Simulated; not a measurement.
Unnamed-code run on a (101) slab of YZn (cut from a hypothetical rock-salt parent, space group no. 225, whereas real YZn has the CsCl structure; 16 atoms in the cell): self-consistent single point.

Level of theory: PBEsol, default PAW files made with PBE (plane waves; the unnamed code).

The change in words: lattice scaled in the plane by 0.97. Reference geometry:
```yaml
crystal:
  lattice:
    - [5.84301, 0.00000, 0.00000]
    - [0.00000, 8.26326, 0.00000]
    - [0.00000, 0.00000, 16.28540]
  atoms:
    - { symbol: Y, position: [0.00000, 0.62500, 0.43567] }
    - { symbol: Y, position: [0.50000, 0.37500, 0.30702] }
    - { symbol: Y, position: [0.00000, 0.12500, 0.43567] }
    - { symbol: Y, position: [0.50000, 0.87500, 0.30702] }
    - { symbol: Y, position: [0.00000, 0.12500, 0.69298] }
    - { symbol: Y, position: [0.50000, 0.87500, 0.56433] }
    - { symbol: Y, position: [0.00000, 0.62500, 0.69298] }
    - { symbol: Y, position: [0.50000, 0.37500, 0.56433] }
    - { symbol: Zn, position: [0.00000, 0.87500, 0.30702] }
    - { symbol: Zn, position: [0.50000, 0.12500, 0.43567] }
    - { symbol: Zn, position: [0.00000, 0.37500, 0.30702] }
    - { symbol: Zn, position: [0.50000, 0.62500, 0.43567] }
    - { symbol: Zn, position: [0.00000, 0.37500, 0.56433] }
    - { symbol: Zn, position: [0.50000, 0.62500, 0.69298] }
    - { symbol: Zn, position: [0.00000, 0.87500, 0.56433] }
    - { symbol: Zn, position: [0.50000, 0.12500, 0.69298] }
```

Reference input (self-consistent single point, DFT, PBEsol, plane waves, default PAW files made with PBE): basis.ecutwfc = 420 eV; kpoints.mp_grid.grid = 4 3 1; hamiltonian.xc = pbesol; hamiltonian.pseudopotentials = {kind: paw} (the program's default PAW files); scf.occupations.method = cold; scf.occupations.width = 0.136 eV. This run's input differs from it in these lines:

```diff
@@ -3,4 +3,4 @@
   lattice:
-    - [5.843006, 0.000000, 0.000000]
-    - [0.000000, 8.263259, 0.000000]
+    - [5.667716, 0.000000, 0.000000]
+    - [0.000000, 8.015361, 0.000000]
     - [0.000000, 0.000000, 16.285400]
```

The program printed (abridged):

```
SCF iter   1: F=—  HF=-56602.092500 eV  |F-HF|=—  |Δ(HF+E_count)|=         —  Δρ=3.43e-3  dr2=5.79e-1  ethr=1.77e-3  ⟨swp⟩=7.2  Hψ=2465  notcnv=0
all-band conjugate gradients solve this SCF's bands
preconditioner: auto → LDOS
SCF iter   2: F=—  HF=-56602.036212 eV  |F-HF|=—  |Δ(HF+E_count)|=   5.63e-2  S|Δr|=    0.00e0  Δρ=2.49e-3  dr2=1.20e-1  ethr=3.15e-4  ⟨swp⟩=2.2  Hψ=1210  notcnv=0  defer=16
   [... lines left out ...]
SCF iter   8: F=—  HF=-56602.023468 eV  |F-HF|=—  |Δ(HF+E_count)|=   2.36e-5  S|Δr|=    0.00e0  Δρ=3.66e-5  dr2=9.16e-6  ethr=8.59e-9  ⟨swp⟩=2.0  Hψ=1010  notcnv=0  defer=6
SCF iter   9: F=—  HF=-56602.023466 eV  |F-HF|=—  |Δ(HF+E_count)|=   2.11e-6  S|Δr|=    0.00e0  Δρ=1.13e-5  dr2=1.14e-6  ethr=4.98e-9  ⟨swp⟩=2.0  Hψ=905  notcnv=0  defer=6
SCF iter  10: F=-56602.023466 eV  HF=-56602.023466 eV  |F-HF|=1.51e-8  |Δ(HF+E_count)|=   4.92e-8  S|Δr|=    0.00e0  Δρ=2.83e-6  dr2=5.95e-8  ethr=5.43e-11  ⟨swp⟩=11.3  Hψ=3174  notcnv=0
SCF 1 converged in 10 iterations: F = -56602.023466 eV  dr2 = 5.95e-8
Stability not checked (fill_not_monotonic)
Free energy (F): -56602.023466 eV
Internal energy: -56602.011872 eV  (E = F + TS)
E sigma→0 (E₀):  -56602.019601 eV
Entropy (-TS):   -0.011594 eV (-0.725 meV/atom)
Fermi energy:    3.615265 eV
--- Forces (eV/Å), atoms counted from 1 ---
  atom   1  Y      0.00000000     0.00000000    -0.43050556
  atom   2  Y      0.00000000     0.00000000     0.41871597
  atom   3  Y      0.00000000     0.00000000    -0.43050556
  atom   4  Y     -0.00000000     0.00000000     0.41871597
   [... lines left out ...]
  atom  16  Zn     0.00000000     0.00000000    -0.10269401
--- Stress (GPa, compression-positive) ---
        2.151635       0.000000       0.000000
        0.000000      -1.838556       0.000000
        0.000000       0.000000      -0.644560
  P = ⅓ Tr σ = -0.1105 GPa (-1.105 kbar)
  The stress holds the Pulay correction. Without it, at fixed plane waves, as pw.x and ABINIT print it: P = -0.1215 GPa
```

The run converged in 10 iterations. Against the reference run the free energy goes down by 14.9 meV/atom and the largest force goes from 0.649 to 0.431 eV/Å.

The starting cell comes from a database of computed structures (which also holds hypothetical and non-ambient phases and stackings), without a prior relaxation at this level. The slab is cut from that crystal, and its faces are unrelaxed. Its lattice was rescaled in the plane by a random factor within 2.5 % of one. For this run, on top of that: lattice scaled in the plane by 0.97.

Cost on one core of a shared machine: roughly 40 s.

Keys are those of the unnamed code.
